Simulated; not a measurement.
The reference is MgS in the rock salt structure (space group Fm-3m, No. 225; a = 5.155 Å).

The change: a free-standing slab of 2 layers (4 atoms, 2 a layer) is cut parallel to (001), with Mg and S in each layer, 15 Å of vacuum and the in-plane cell relaxed.

Levels (PAW): PBE-D3(BJ) (420 eV, scalar-relativistic without spin-orbit coupling); r2SCAN (500 eV, no spin-orbit coupling).

The geometry is relaxed with PBE-D3(BJ).

| Item | Value |
|---|---|
| PBE-D3(BJ) smallest direct gap | 3.75 eV |
| PBE-D3(BJ) lowest conduction level above the VBM at special points | M 3.42 eV; Γ 3.64 eV; X 4.98 eV |
| PBE-D3(BJ) gap character | indirect, k = (0, 1/3, 0) in the run's primitive reciprocal basis → M |

With r2SCAN at the same geometry, the smallest direct gap increases by 0.76 eV, from 3.75 eV to 4.51 eV; the lowest conduction level above the VBM at special points changes from M 3.42 eV; Γ 3.64 eV; X 4.98 eV to M 4.04 eV; Γ 4.41 eV; X 5.56 eV; the gap character remains indirect, k = (0, 1/3, 0) in the run's primitive reciprocal basis → M.

Single points use the geometry relaxed with PBE-D3(BJ). No phonon test of stability was made. The base started in Pnma and relaxed to Fm-3m at this level. Labels are those of the standard path for the cell's own space group.
